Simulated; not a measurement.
Unnamed-code run on K₂LiFeBr₆ (Fm-3m, 10 atoms in the cell): self-consistent single point.

Level of theory: PBE, harder PAW files (source: dft) (plane waves; the unnamed code).

```yaml
crystal:
  lattice:
    - [0.00000, 5.04485, 5.04485]
    - [5.04485, 0.00000, 5.04485]
    - [5.04485, 5.04485, 0.00000]
  atoms:
    - { symbol: K, position: [0.25000, 0.25000, 0.25000] }
    - { symbol: K, position: [0.75000, 0.75000, 0.75000] }
    - { symbol: Li, position: [0.50000, 0.50000, 0.50000] }
    - { symbol: Fe, position: [0.00000, 0.00000, 0.00000], spin: 4.0 }
    - { symbol: Br, position: [0.74910, 0.25090, 0.25090] }
    - { symbol: Br, position: [0.25090, 0.74910, 0.74910] }
    - { symbol: Br, position: [0.25090, 0.74910, 0.25090] }
    - { symbol: Br, position: [0.74910, 0.25090, 0.74910] }
    - { symbol: Br, position: [0.25090, 0.25090, 0.74910] }
    - { symbol: Br, position: [0.74910, 0.74910, 0.25090] }
```
(The spins are starting values, not results.)

Reference input (self-consistent single point, DFT, PBE, plane waves, default PAW files): basis.ecutwfc = 30.9 Ry; kpoints.mp_grid.grid = 3 3 3; hamiltonian.xc = pbe; hamiltonian.pseudopotentials = {kind: paw} (the program's default PAW files); magnetization.spin_polarized = true; scf.occupations.method = gaussian; scf.occupations.width = 0.0147 Ry. This run's input differs from it in these lines:

Unnamed-code input:
```diff
@@ -17,4 +17,2 @@
     - { symbol: Br, position_ang: [5.04485100, 5.04485100, 7.55819577] }
-basis:
-  ecutwfc: 30.9 Ry
 kpoints:
@@ -23,3 +21,3 @@
   xc: pbe
-  pseudopotentials: { kind: paw }
+  pseudopotentials: { kind: paw, source: dft }
 magnetization:
```

The program printed (abridged):

```
SCF iter   1: F=—  HF=-44601.014437 eV  |F-HF|=—  |Δ(HF+E_count)|=         —  Δρ=1.03e-1 (↑3.31e-2 ↓1.03e-1)  dr2=5.79e1  dr2_m=4.25e0  M=1.692 μB ∫|m|=1.870 μB  β_m=0.30  ethr=3.10e-3  ⟨swp⟩=11.9  Hψ=3310  notcnv=0
Mixer restart at iter 1: flushing history
all-band conjugate gradients solve this SCF's bands
preconditioner: auto → Resta (q_TF=auto, 2.463 Å⁻¹)
   [... lines left out ...]
SCF iter  15: F=—  HF=-44595.711922 eV  |F-HF|=—  |Δ(HF+E_count)|=   1.41e-7  Δρ=4.36e-6 (↑9.22e-7 ↓4.36e-6)  dr2=7.76e-8  dr2_m=1.32e-8  M=4.784 μB ∫|m|=4.841 μB  β_m=0.99  ethr=4.16e-10  ⟨swp⟩=2.0  Hψ=864  notcnv=0  defer=68
SCF iter  16: F=-44595.711922 eV  HF=-44595.711922 eV  |F-HF|=3.42e-8  |Δ(HF+E_count)|=   1.26e-8  Δρ=2.67e-6 (↑7.22e-7 ↓2.67e-6)  dr2=3.65e-8  dr2_m=2.89e-9  M=4.784 μB ∫|m|=4.841 μB  ethr=5.58e-11  ⟨swp⟩=11.5  Hψ=2847  notcnv=0
SCF 1 converged in 16 iterations: F = -44595.711922 eV  dr2 = 3.65e-8
Magnetization: 4.7842 μB (71.8921 up, 67.1079 down)
Absolute magnetization: 4.8258 μB (∫|ρ↑−ρ↓|, with the PAW one-centre terms)
Spin contamination: 0.0281 ħ² per cell (⟨S²⟩ above its minimum at these occupations)
Per-site moments (μB) at R_I (Å): [(0.002643578933534743, 1.4714947128902998), (0.002643578933534851, 1.4714947128902995), (0.03407384137920679, 1.036754717625), (3.6894267866048827, 1.044246319875), (0.1084732419450207, 1.036754717625), [...]
Free energy (F): -44595.711922 eV
Internal energy: -44595.659063 eV  (E = F + TS)
E sigma→0 (E₀):  -44595.685493 eV
Entropy (-TS):   -0.052859 eV (-5.286 meV/atom)
Fermi energy:    5.974159 eV
--- Forces (eV/Å), atoms counted from 1 ---
  atom   1  K      0.00000000    -0.00000000     0.00000000
   [... lines left out ...]
  atom  10  Br    -0.00000000     0.00000000     0.43094789
--- Stress (GPa, compression-positive) ---
        3.636872       0.000000      -0.000000
       -0.000000       3.636872       0.000000
       -0.000000      -0.000000       3.636872
  P = ⅓ Tr σ = 3.6369 GPa (36.369 kbar)
  The stress holds the Pulay correction. Without it, at fixed plane waves, as pw.x and ABINIT print it: P = 3.6326 GPa
```

The run converged in 16 iterations. Against the reference run the pressure stays at 3.64 GPa, the largest force stays at 0.431 eV/Å and the size of the net moment stays at 0.48 μB/atom. The cell's moment of 4.78 μB falls short of the 5 μB of high-spin Fe³⁺ because the smearing (0.2 eV) is as wide as the gap on this mesh (0.18 eV) and partly fills the empty spin-down levels. The full log also holds: “WARN basis.ecutwfc = 844 eV, the default”.

The starting cell was generated: these elements placed on a structure prototype, without a prior relaxation; it need not be a known phase or ordering of this composition. Its lattice was rescaled by a random factor within 2.5 % of one. With one magnetic atom in the cell only a parallel order is possible. With a pressure of about 4 GPa the cell is away from its equilibrium volume at this level. The unnamed code's pressure includes its estimate of the finite-basis (Pulay) stress.

Cost on one core of a shared machine: roughly 60 s.
